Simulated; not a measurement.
Worked example: self-consistent single point of YScO₂ (R-3m, 4 atoms in the cell) in the unnamed code.

Method of the run: PBEsol with spin-orbit coupling, PAW files made with PBE (plane waves; the unnamed code).

```xyz
4
Lattice="1.7933 1.0353 6.1318 -1.7933 1.0353 6.1318 0.0000 -2.0707 6.1318" Properties=species:S:1:pos:R:3 pbc="T T T"
Y      0.0000     0.0000     9.1977
Sc     0.0000     0.0000     0.0000
O      0.0000     0.0000     2.0231
O      0.0000     0.0000    16.3723
```

Reference input (self-consistent single point, DFT, PBEsol, plane waves, PAW files made with PBE): basis.ecutwfc = 30.9 Ry; kpoints.mp_grid.grid = 9 9 9; hamiltonian.xc = pbesol; hamiltonian.pseudopotentials = {kind: paw} (the program's default PAW files); scf.occupations.method = fermi_dirac; scf.occupations.width = 0.0073 Ry. This run's input differs from it in these lines:

Unnamed-code input:
```diff
@@ -16,3 +16,6 @@
   xc: pbesol
-  pseudopotentials: { paw: { folder: ./paw }, kind: paw }
+  pseudopotentials: { paw: { folder: ./paw }, kind: paw_fr }
+magnetization:
+  noncollinear: true
+  spin_orbit: true
 scf:
```

Log, with long lists cut:

```
SCF iter   1: F=—  HF=-7036.649051 eV  |F-HF|=—  |Δ(HF+E_count)|=         —  Δρ=7.77e-2  dr2=5.83e0  dr2_m=0.00e0 (ungated)  ethr=3.10e-3  |M|=0.00e0 ∫|m|=0.00e0 μB  |m|>n=0.0e0 m-floor=0.0e0 τ_xc=0.0e0  β_m=0.30  ⟨swp⟩=6.2  Hψ=8940  notcnv=0
all-band conjugate gradients solve this SCF's bands
preconditioner: auto → Kerker (q_TF=auto, 2.429 Å⁻¹)
spin=Noncollinear: Kerker preconditioning applied to the charge; magnetization (m_x, m_y, m_z) channels mix plain (no charge-response kernel on spin).
   [... lines left out ...]
SCF iter   9: F=—  HF=-7035.777965 eV  |F-HF|=—  |Δ(HF+E_count)|=   7.05e-8  Δρ=2.07e-5  dr2=4.47e-7  dr2_m=0.00e0 (ungated)  ethr=2.72e-8  |M|=0.00e0 ∫|m|=0.00e0 μB  |m|>n=0.0e0 m-floor=0.0e0 τ_xc=0.0e0  β_m=0.99  ⟨swp⟩=2.0  Hψ=3163  notcnv=0
SCF iter  10: F=-7035.777965 eV  HF=-7035.777965 eV  |F-HF|=2.20e-8  |Δ(HF+E_count)|=   4.27e-8  Δρ=6.27e-6  dr2=4.13e-8  dr2_m=0.00e0 (ungated)  ethr=2.94e-10  |M|=0.00e0 ∫|m|=0.00e0 μB  |m|>n=0.0e0 m-floor=0.0e0 τ_xc=0.0e0  ⟨swp⟩=7.8  Hψ=7519  notcnv=0
SCF 1 converged in 10 iterations: F = -7035.777965 eV  dr2 = 4.13e-8
Magnetization: |M| = 0.0000 μB,  M = (+0.0000, +0.0000, +0.0000) μB
Absolute magnetization: 0.0000 μB (∫|m|)
  site 0: m = (+0.0000, +0.0000, +0.0000) μB, |m| = 0.0000 μB  (R = 0.96 Å)
  site 1: m = (+0.0000, +0.0000, +0.0000) μB, |m| = 0.0000 μB  (R = 0.83 Å)
  site 2: m = (+0.0000, +0.0000, +0.0000) μB, |m| = 0.0000 μB  (R = 0.83 Å)
  site 3: m = (+0.0000, +0.0000, +0.0000) μB, |m| = 0.0000 μB  (R = 0.83 Å)
Free energy (F): -7035.777965 eV
Internal energy: -7035.746517 eV  (E = F + TS)
E sigma→0 (E₀):  -7035.762241 eV
Entropy (-TS):   -0.031448 eV (-7.862 meV/atom)
Fermi energy:    9.900687 eV
--- Forces (eV/Å), atoms counted from 1 ---
  atom   1  Y      0.00000000    -0.00000000     0.00000000
  atom   2  Sc    -0.00000000     0.00000000     0.00000000
   [... lines left out ...]
  atom   4  O      0.00000000    -0.00000000    -0.01187030
--- Stress (GPa, compression-positive) ---
       -4.537088       0.000000       0.000000
        0.000000      -4.537088      -0.000000
        0.000000      -0.000000      -6.063711
  P = ⅓ Tr σ = -5.0460 GPa (-50.460 kbar)
  The stress holds the Pulay correction. Without it, at fixed plane waves, as pw.x and ABINIT print it: P = -5.2537 GPa
```

The run converged in 10 iterations. Its zero moments are imposed, not found: without starting moments, the run holds the exchange-correlation magnetic field at zero, so a magnetic state was not tried. Against the reference run the pressure hardly changes (-5.04 to -5.05 GPa) and the largest force hardly changes (0.011 to 0.012 eV/Å).

The starting cell comes from a database of computed structures (which also holds hypothetical and non-ambient phases and stackings), without a prior relaxation at this level. With a pressure of about -5 GPa the cell is away from its equilibrium volume at this level. The unnamed code's pressure includes its estimate of the finite-basis (Pulay) stress.
